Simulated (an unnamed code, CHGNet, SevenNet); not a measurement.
**WTe₂ (P6₃/mmc, No. 194, 6 atoms in the cell; start mp-1019322; a measured phase of this formula has another space group): properties by level of theory**

```
level (code)         lattice parameter a (Å)  lattice parameter c (Å)
-------------------  -----------------------  -----------------------
CHGNet 0.3.0                           3.570                   14.863
SevenNet-0                             3.559                      ___
PBEsol (unnamed code)                          ___                      ___
PBE-D3(BJ) (unnamed code)                    3.500                      ___
PBE-D4 (unnamed code)                        3.500                   13.757
```

Question: Fill in the missing entries.

Answer: 
- SevenNet-0, lattice parameter c (Å): 15.023
- PBEsol (unnamed code), lattice parameter a (Å): 3.497
- PBEsol (unnamed code), lattice parameter c (Å): 14.067
- PBE-D3(BJ) (unnamed code), lattice parameter c (Å): 13.736

Caveats: a distance lies near a switch of the dispersion term, which can move the cell (PBE-D3(BJ), PBE-D4); the relaxation could not lower the start's symmetry, so the cell can be a saddle point above a distorted one (CHGNet 0.3.0, SevenNet-0, PBEsol, PBE-D3(BJ), PBE-D4). The unnamed code's density-functional and Hartree–Fock values are scalar-relativistic unless marked +SOC, with PAW data made under PBE.

The computed numbers hold no vibrational or temperature effects.

A start named mp-… is a Materials Project structure, which need not be a measured phase.
